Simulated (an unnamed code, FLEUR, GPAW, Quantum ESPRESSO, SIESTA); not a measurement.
## Ti₂Zn (I4/mmm, 3 atoms in the cell) computed with different codes at matched settings

Self-consistent single point, at a second geometry (lattice scaled by 0.98). First geometry:

```
Ti2Zn
1.0
   -1.51052     1.51052     5.29217
    1.51052    -1.51052     5.29217
    1.51052     1.51052    -5.29217
Ti Zn
2 1
Direct
  0.66374   0.66374   0.00000
  0.33626   0.33626   0.00000
  0.00000   0.00000   0.00000
```

Shared settings, as the unnamed code writes them: kpoints.mp_grid.grid = 10 10 10; scf.occupations.method = gaussian; scf.occupations.width = 0.05 eV. Potentials and cutoffs stand in the table.

```json
[
 {"code": "GPAW", "model": "PBEsol, GPAW PAW datasets PBEsol (made by gpaw-setup)", "ΔF from the first geometry (meV/atom)": "6.0", "pressure (GPa)": "4.81", "largest force (eV/Å)": "0.066", "cutoff": "800 eV"},
 {"code": "FLEUR", "model": "PBEsol, all-electron FLAPW (FLEUR), scalar-relativistic valence", "ΔF from the first geometry (meV/atom)": "–", "pressure (GPa)": "–", "largest force (eV/Å)": "0.083", "cutoff": "Kmax 4.2 1/bohr"},
 {"code": "Quantum ESPRESSO", "model": "PBEsol, GBRV 1.5 ultrasoft (PBESOL) pseudopotentials", "ΔF from the first geometry (meV/atom)": "3.8", "pressure (GPa)": "4.40", "largest force (eV/Å)": "0.049", "cutoff": "50 Ry"},
 {"code": "unnamed code", "model": "PBEsol, PAW files made with PBE", "ΔF from the first geometry (meV/atom)": "3.4", "pressure (GPa)": "4.55", "largest force (eV/Å)": "0.050", "cutoff": "420 eV"},
 {"code": "SIESTA", "model": "GGA PBEsol, numerical atomic orbitals DZP, PseudoDojo PBEsol standard norm-conserving potentials (rewritten from UPF to PSML)", "ΔF from the first geometry (meV/atom)": "-0.3", "pressure (GPa)": "-0.35", "largest force (eV/Å)": "0.231", "cutoff": "grid 300 Ry"}
]
```

A dash marks a value that a program does not give, or that is left out as unsure.

On the unnamed code's run: spin polarisation is off.

The spread over the programs that give each value: ΔF from the first geometry within 6.3 meV/atom; pressure within 5.16 GPa; largest force within 0.182 eV/Å.

SIESTA uses small atom-centred bases, whose incompleteness enters pressures, forces and empty levels differently from a plane-wave cutoff. FLEUR treats all electrons, but the usual bases taken here (sphere radii, linearisation, local orbitals, empty states) were not tested for convergence, so the values are no reference for the others. The unnamed code's pressure is given at a fixed set of plane waves, as the other plane-wave codes print theirs; with its correction for the finite basis it is 4.61 GPa. In the pressure, SIESTA (by 4.90) lies more than 1 GPa from the median of the plane-wave programs. SIESTA's pressure also doesn't fit its own energies: with ΔF near zero on compression, the pressure should pass from negative to positive between the two geometries, yet it is negative at the smaller one. Its pressure and force are therefore likely numerical artefacts of the basis or the real-space grid, not properties of Ti₂Zn.

The starting cell comes from a database of computed structures (which also holds hypothetical and non-ambient phases and stackings), without a prior relaxation at this level. For this run, on top of that: lattice scaled by 0.98.

Left out of this page: Elk (not drawn, or without a comparable value).

Keys are those of the unnamed code.
